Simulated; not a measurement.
TiSi (Pnma, No. 62; cell taken from a computed entry), treated with PBE (plane waves, PAW).

Settings: plane-wave cutoff 500 eV, no spin polarisation, scalar-relativistic PAW data made under PBE.

Computed at the level's own relaxed cell.

Q: Estimate the volume per atom that the calculation returns.

A: 
volume per atom: 14.92 Å³/atom

Note: the relaxation could not lower the start's symmetry, so the cell can be a saddle point above a distorted one.

Computed values are for the static lattice.

It cost roughly 5 core-minutes of CPU time.
